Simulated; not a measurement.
Consider Mg$_{2}$Sn (space group Fm-3m, No. 225; a = 6.8176 Å; relaxed with 0.1 eV smearing). Axes: x, y, z lie along the cube axes.

All numbers come from PBE (plane waves to 420 eV, PAW, no spin-orbit coupling).

Strains are applied to the cell and any free atomic positions relax; under biaxial strain the out-of-plane vector relaxes too.

One change was made to it. Results:

The shortest interatomic distance shrinks by 0.098 bohr, from 5.579 bohr to 5.481 bohr; the energy increases by 9.8 meV/atom.

### Question
What was done to the base?
(A) biaxial strain −0.42 %, plane normal [111], relaxed out of plane
(B) biaxial strain −2.50 %, plane normal [111], relaxed out of plane
(C) biaxial strain +1.25 %, plane normal [111], relaxed out of plane
(D) biaxial strain −0.83 %, plane normal [111], relaxed out of plane

### Answer
B, biaxial strain −2.50 %, plane normal [111], relaxed out of plane. For comparison, the energy relative to the base in the other runs: biaxial strain −0.83 %, plane normal [111], relaxed out of plane gives +1.0 meV/atom; biaxial strain −0.42 %, plane normal [111], relaxed out of plane gives +0.3 meV/atom; biaxial strain +1.25 %, plane normal [111], relaxed out of plane gives +2.2 meV/atom.

Whether these cells are dynamically stable was not tested.

The program is a first-principles code.
